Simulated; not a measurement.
Consider K vacancy in K2GeF6 (P6_3mc), charge state -1. The step: one K atom jumps into the vacancy from a nearby K site; the atom moves 3.99 Å along (0.31, -0.31, -0.25) of the unit cell; the moving atom starts with neighbours 2 F at 2.79, 3 F at 2.88, 2 F at 2.99, 2 F at 3.01, 2 F at 3.03, F at 3.15; 2 Ge at 3.51 Å and ends with F at 2.79, 2 F at 2.87, 2 F at 3.02, 2 F at 3.04, 2 F at 3.06, 2 F at 3.07, F at 3.17 Å. DFT values are from the program (plane-wave PAW, 420 eV unless said) in a cell of 72 host sites, spin-restricted, static, with no finite-size correction. The charge state is imposed; whether it is stable for some Fermi level was not computed. Forms of the defect that were not tried may lie lower. The start lies 0.094 eV above the lowest site run (PBE). For the PBE band: the saddle point's order was not checked.

```tsv
Level	Forward barrier (eV)	Cost of the band or of the saddle's single point
CHGNet universal potential (has no charge state), its own band	0.55	-
PBE, the Γ point alone, band relaxed	0.58	about 20 core-minutes (a rough figure)
PBE, a 2×2×2 k-point mesh shifted by half a step along c, same geometries	0.59	about 4 core-minutes (a rough figure)
HSE06, Γ point alone, same geometries	0.46	around 6 core-minutes (rough)
```

The program is a first-principles code.
